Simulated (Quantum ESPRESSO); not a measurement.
The steps of a band-structure calculation for MgCoF₄ (I222, 12 atoms in the cell) with Quantum ESPRESSO.

Level of theory: PBEsol+U, SSSP 1.1.2 efficiency (PBE) pseudopotentials (plane waves; Quantum ESPRESSO).

Step 1 (scf):

```fortran
&CONTROL
  calculation = 'scf'
  prefix = 'pwscf'
  outdir = './work'
  pseudo_dir = './'
  tprnfor = .true.
  tstress = .true.
/
&SYSTEM
  ibrav = 11
  A = 5.01903000
  B = 5.02930000
  C = 10.05353000
  nat = 12
  ntyp = 3
  ecutwfc = 50
  ecutrho = 400
  occupations = 'smearing'
  smearing = 'gaussian'
  degauss = 0.00147
  nbnd = 53
  nspin = 2
  starting_magnetization(2) = 0.176
  input_dft = 'pbesol'
/
&ELECTRONS
  conv_thr = 1e-10
  mixing_beta = 0.2
/
ATOMIC_SPECIES
Mg    24.3050  Mg.pbe-n-kjpaw_psl.0.3.0.UPF
Co    58.9332  Co_pbe_v1.2.uspp.F.UPF
F     18.9984  f_pbe_v1.4.uspp.F.UPF
ATOMIC_POSITIONS {crystal}
Mg   -0.50000000    0.50000000    0.00000000
Mg    0.00000000   -0.50000000    0.50000000
Co    0.25136000    0.00000000    0.25136000
Co    0.74864000    0.00000000    0.74864000
F    -0.37166000   -0.00898000    0.14554000
F     0.13656000    0.00898000    0.61936000
F    -0.13656000   -0.48280000    0.85446000
F     0.37166000    0.48280000    0.38064000
F     0.38220000   -0.02074000    0.89708000
F    -0.12366000    0.02074000    0.36146000
F    -0.87634000    0.51488000    0.10292000
F     0.61780000   -0.51488000    0.63854000
K_POINTS {automatic}
4 4 4  0 0 0
HUBBARD {ortho-atomic}
U Co-3d 3.32
```

Step 2 (bands):

```fortran
&CONTROL
  calculation = 'bands'
  prefix = 'pwscf'
  outdir = './work'
  pseudo_dir = './'
  verbosity = 'high'
/
&SYSTEM
  ibrav = 11
  A = 5.01903000
  B = 5.02930000
  C = 10.05353000
  nat = 12
  ntyp = 3
  ecutwfc = 50
  ecutrho = 400
  occupations = 'smearing'
  smearing = 'gaussian'
  degauss = 0.00147
  nbnd = 59
  nspin = 2
  starting_magnetization(2) = 0.176
  input_dft = 'pbesol'
/
&ELECTRONS
  conv_thr = 1e-10
  startingwfc = 'random'
  diago_thr_init = 1.0d-6
  diagonalization = 'cg'
/
ATOMIC_SPECIES
Mg    24.3050  Mg.pbe-n-kjpaw_psl.0.3.0.UPF
Co    58.9332  Co_pbe_v1.2.uspp.F.UPF
F     18.9984  f_pbe_v1.4.uspp.F.UPF
ATOMIC_POSITIONS {crystal}
Mg   -0.50000000    0.50000000    0.00000000
Mg    0.00000000   -0.50000000    0.50000000
Co    0.25136000    0.00000000    0.25136000
Co    0.74864000    0.00000000    0.74864000
F    -0.37166000   -0.00898000    0.14554000
F     0.13656000    0.00898000    0.61936000
F    -0.13656000   -0.48280000    0.85446000
F     0.37166000    0.48280000    0.38064000
F     0.38220000   -0.02074000    0.89708000
F    -0.12366000    0.02074000    0.36146000
F    -0.87634000    0.51488000    0.10292000
F     0.61780000   -0.51488000    0.63854000
K_POINTS {crystal_b}
16
  0.00000000   0.00000000   0.00000000   8  ! G
 -0.31230780   0.31230780   0.31230780   5  ! X
 -0.12487086   0.49974475   0.12487086   2  ! L
  0.00000000   0.50000000   0.00000000   3  ! T
 -0.25000000   0.25000000  -0.25000000   6  ! W
 -0.50000000   0.00000000   0.00000000   3  ! R
 -0.68769220  -0.31230780  -0.31230780   5  ! X1
 -0.50000000  -0.50000000  -0.50000000   6  ! Z
  0.00000000   0.00000000   0.00000000   8  ! G
  0.31256305   0.31256305  -0.31256305   3  ! Y
  0.00000000   0.00000000  -0.50000000   6  ! S
 -0.25000000   0.25000000  -0.25000000   1  ! W
  0.12487086   0.50025525  -0.12487086   5  ! L1
  0.31256305   0.31256305  -0.31256305   1  ! Y
 -0.31256305  -0.31256305  -0.68743695   5  ! Y1
 -0.50000000  -0.50000000  -0.50000000   1  ! Z
HUBBARD {ortho-atomic}
U Co-3d 3.32
```

Step 3 (bands.x):

```fortran
&BANDS
  prefix = 'pwscf'
  outdir = './work'
  filband = 'bands.dat'
  lsym = .false.
/
```

Output of bands (abridged):

```
     file Mg.pbe-n-kjpaw_psl.0.3.0.UPF: wavefunction(s)  3S renormalized

     Atomic positions and unit cell read from directory:
     ./work/pwscf.save/
     G-vector sticks info
     --------------------
     sticks:   dense  smooth     PW     G-vecs:    dense   smooth      PW
     Sum        3205    1603    455               115633    40839    6195

     bravais-lattice index     =           11
   [... lines left out ...]
     unit-cell volume          =     856.2735 (a.u.)^3
     atomic species   magnetization
     Atomic magnetic moment for atom   3 =   2.78611
     Atomic magnetic moment for atom   4 =   2.78611
   [... lines left out ...]

 ------ SPIN DOWN ----------

          k = 0.0000 0.0000 0.0000 (  5053 PWs)   bands (ev):

   -86.8973 -86.8971 -50.2981 -50.2979 -50.2776 -50.2767 -50.2543 -50.2542
   -17.4227 -16.7007 -16.4799 -16.4791 -16.4219 -16.4195 -16.1824 -15.6817
    -0.8469  -0.3858  -0.2611  -0.1779  -0.0743   0.4971   0.5088   0.9578
     0.9691   0.9755   1.7001   1.7013   1.8926   1.9005   3.0745   3.0836
     3.0954   3.1786   3.3011   3.3098   3.4906   3.5599   3.5619   3.6818
     4.6612   4.7239   4.7934   4.9310   8.7390   8.7546   9.0341   9.0570
     9.3286   9.3357   9.4069  15.0409  15.1362  15.5241  15.7620  16.1273
    16.3479  16.6236  17.2051

          k =-0.0781 0.0000 0.0000 (  5059 PWs)   bands (ev):

   -86.8973 -86.8971 -50.2981 -50.2979 -50.2775 -50.2768 -50.2543 -50.2542
   -17.4127 -16.6936 -16.4887 -16.4736 -16.4289 -16.4154 -16.1907 -15.6896
    -0.8301  -0.3593  -0.2339  -0.1516  -0.0531   0.4734   0.5447   0.9520
     0.9685   1.0029   1.6941   1.7075   1.8815   1.8951   2.9900   3.0752
     3.0960   3.1608   3.2619   3.3035   3.4601   3.5371   3.5428   3.6773
     4.6716   4.7295   4.7984   4.9295   8.7389   8.7704   9.0436   9.0532
     9.3165   9.3322   9.4742  14.9771  15.1513  15.5844  15.7090  16.0879
    16.3333  16.3853  17.2253

   [... 66 blocks of this kind left out ...]
```

Output of bands.x (abridged):

```
     Reading xml data from directory:

     ./work/pwscf.save/
     file Mg.pbe-n-kjpaw_psl.0.3.0.UPF: wavefunction(s)  3S renormalized

     G-vector sticks info
     --------------------
     sticks:   dense  smooth     PW     G-vecs:    dense   smooth      PW
     Sum        3205    1603    455               115633    40839    6195

     Reading collected, re-writing distributed wavefunctions
     high-symmetry point:  0.0000 0.0000 0.0000   x coordinate   0.0000
     high-symmetry point: -0.6246 0.0000 0.0000   x coordinate   0.6246
     high-symmetry point: -0.6246 0.3741 0.0000   x coordinate   0.9987
     high-symmetry point: -0.5000 0.4990 0.0000   x coordinate   1.1751
     high-symmetry point: -0.5000 0.4990-0.2496   x coordinate   1.4248
     high-symmetry point: -0.5000 0.0000-0.2496   x coordinate   1.9237
   [... 5 lines left out ...]
     high-symmetry point: -0.5000 0.4990-0.2496   x coordinate   4.4803
     high-symmetry point: -0.3754 0.6238 0.0000   x coordinate   4.7860
     high-symmetry point:  0.0000 0.6238 0.0000   x coordinate   5.1613
     high-symmetry point:  0.0000 0.3741-0.4992   x coordinate   5.1613
     high-symmetry point:  0.0000 0.0000-0.4992   x coordinate   5.5355

     Plottable bands (eV) written to file bands.dat.gnu
     Bands written to file bands.dat

   JOB DONE.
```

The starting cell comes from a database of computed structures (which also holds hypothetical and non-ambient phases and stackings), without a prior relaxation at this level. The magnetic order is the one reached from the typed start; others were not searched systematically. With U or open f shells several self-consistent states can exist.
